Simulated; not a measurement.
CsCl-type FeAl was calculated with LDA (PAW).

Numerical settings: plane-wave cutoff 520 eV, 22×22×22 k mesh, Fermi–Dirac smearing of 0.035 eV width, no spin polarisation, scalar-relativistic PAW data made under PBE.

Computed at the level's own relaxed cell.

```xyz
2
Lattice="2.8115 0.0000 0.0000 0.0000 2.8115 0.0000 0.0000 0.0000 2.8115" Properties=species:S:1:pos:R:3 pbc="T T T"
Al     1.4058     1.4058     1.4058
Fe     0.0000     0.0000     0.0000
```

Question: Give the elastic tensor (Voigt notation, GPa, ions relaxed, in the Cartesian axes of the cell as printed).

Answer: 
```
  308.4   156.8   156.8     0.0     0.0     0.0
  156.8   308.4   156.8     0.0     0.0     0.0
  156.8   156.8   308.4     0.0     0.0     0.0
    0.0     0.0     0.0   163.6     0.0     0.0
    0.0     0.0     0.0     0.0   163.6     0.0
    0.0     0.0     0.0     0.0     0.0   163.6
```
